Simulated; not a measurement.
**TiO2, response to strain**

Take TiO2 in the rutile structure (space group P4_2/mnm, No. 136) as the base.

```
TiO2
1.0
    4.59159     0.00000     0.00000
    0.00000     4.59159     0.00000
    0.00000     0.00000     2.93910
Ti O
2 4
Direct
  0.00000   0.00000   0.00000
  0.50000   0.50000   0.50000
  0.30442   0.30442   0.00000
  0.80442   0.19558   0.50000
  0.19558   0.80442   0.50000
  0.69558   0.69558   0.00000
```

Cartesian axes are those of the cell as printed.

Strains are applied to the cell and any free atomic positions relax; under biaxial strain the out-of-plane vector relaxes too.

Levels (PAW, earlier PAW set): PBEsol (420 eV, no spin-orbit coupling); r2SCAN (500 eV, spin-orbit coupling left out); HSE06 (420 eV, scalar-relativistic without spin-orbit coupling); PBEsol+SOC (420 eV, spin-orbit coupling included).

Band gaps by level, all at the geometries relaxed with PBEsol:

```json
[
 {"case": "base", "PBEsol": "1.87 eV", "r2SCAN": "2.24 eV", "HSE06": "3.40 eV", "PBEsol+SOC": "1.87 eV"},
 {"case": "biaxial strain −2.15 %, plane normal [001], relaxed out of plane", "PBEsol": "1.88 eV", "r2SCAN": "[?]", "HSE06": "[?]", "PBEsol+SOC": "1.88 eV"},
 {"case": "isotropic strain −2.43 %", "PBEsol": "1.95 eV", "r2SCAN": "2.35 eV", "HSE06": "3.53 eV", "PBEsol+SOC": "1.95 eV"},
 {"case": "isotropic strain −1.32 %", "PBEsol": "1.91 eV", "r2SCAN": "[?]", "HSE06": "3.47 eV", "PBEsol+SOC": "1.91 eV"}
]
```

### Question
What belongs in the blanks?

### Answer

- biaxial strain −2.15 %, plane normal [001], relaxed out of plane, r2SCAN: 2.27 eV
- biaxial strain −2.15 %, plane normal [001], relaxed out of plane, HSE06: 3.45 eV
- isotropic strain −1.32 %, r2SCAN: 2.30 eV

Single points use the geometry relaxed with PBEsol. Differences between runs with and without spin-orbit coupling are approximate. No phonon test of stability was made. The runs without spin-orbit coupling are not spin-polarised.
